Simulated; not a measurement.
The program is run on Na (Im-3m, 1 atom in the cell), and the run fails. The aim is a self-consistent single point with DFT, PBE, plane waves, PAW files.

Cell that was meant: a = 3.5634 Å, b = 3.5634 Å, c = 3.5634 Å, α = 109.47°, β = 109.47°, γ = 109.47°.

Part of the input:

Input:
```yaml
  atoms:
    - { symbol: Na, position: [0.000000, 0.000000, 0.000000] }
basis:
  ecutwfc: 40
kpoints:
  mp_grid: { grid: [8, 8, 8] }
hamiltonian:
```

Output, abridged:

```
SCF iter   1: F=—  HF=-1239.668480 eV  |F-HF|=—  |Δ(HF+E_count)|=         —  Δρ=1.10e0  dr2=3.34e2  ethr=3.10e-3  ⟨swp⟩=1.0  Hψ=559  notcnv=0
all-band conjugate gradients solve this SCF's bands
preconditioner: auto → LDOS
SCF iter   2: F=—  HF=-933.285743 eV  |F-HF|=—  |Δ(HF+E_count)|=    3.06e2  S|Δr|=    0.00e0  Δρ=1.41e-1  dr2=9.56e0  ethr=3.10e-3  ⟨swp⟩=2.2  Hψ=678  notcnv=0  defer=5
   [... lines left out ...]
SCF iter   6: F=—  HF=-929.521355 eV  |F-HF|=—  |Δ(HF+E_count)|=   8.49e-3  S|Δr|=    0.00e0  Δρ=7.26e-5  dr2=2.27e-6  ethr=1.12e-4  ⟨swp⟩=2.0  Hψ=344  notcnv=0  defer=6
SCF iter   7: F=—  HF=-929.518869 eV  |F-HF|=—  |Δ(HF+E_count)|=   2.49e-3  S|Δr|=    0.00e0  Δρ=7.14e-6  dr2=1.66e-8  ethr=1.11e-9  ⟨swp⟩=5.0  Hψ=1173  notcnv=0
SCF iter   8: F=-929.518869 eV  HF=-929.518869 eV  |F-HF|=3.68e-11  |Δ(HF+E_count)|=   1.23e-8  S|Δr|=    0.00e0  Δρ=4.40e-7  dr2=8.53e-11  ethr=1.84e-10  ⟨swp⟩=1.7  Hψ=667  notcnv=0
Error: refused after 8 iterations: one_centre_occupation = 2.66e0 (threshold 2.00e0); read on the Na atom at site 0 (counted from 0), in its partial waves of l = 1. The loop had accepted its state. The figure is how many electrons the atom's PAW partial-wave expansion lays in one spin orbital inside its sphere. Of a state that the partial waves describe, at an atom whose sphere does not reach far into another's, it is at most what a level can hold: about one, and more with the corrected tetrahedra; the threshold leaves room over one. Most likely the run has filled a ghost state, a level that the dataset's projectors bind and the atom lacks (a dataset that is sound under one [...]
```

Diagnose the run.

The fault is this: a cutoff meant in Ry typed as a bare number, read as eV. A bare number is read in the key's own unit, and eV, Ry (13.6 eV) and Ha (27.2 eV) lie far apart, so the setting ends up far from the one that was meant. To fix it, convert the value to the unit that the key expects. The run ended without a result after 8 iterations.

The sound input it was made from differs as follows (its 420 eV is a cutoff chosen in eV, not the exact conversion of 40 Ry, which is higher and would also do):
```diff
-  ecutwfc: 40
+  ecutwfc: 420.0
```

With that input, the run converged in 5 iterations: free energy E − TS (on the zero of these files) -1486.4021 eV; Fermi level (on the code's own zero) 2.11 eV; pressure 0.54 GPa (DFT, PBE, plane waves, PAW files).

On the sound input: the starting cell comes from a database of computed structures (which also holds hypothetical and non-ambient phases and stackings), without a prior relaxation at this level. Its lattice was rescaled by a random factor within 2.5 % of one. The program's pressure includes its estimate of the finite-basis (Pulay) stress.
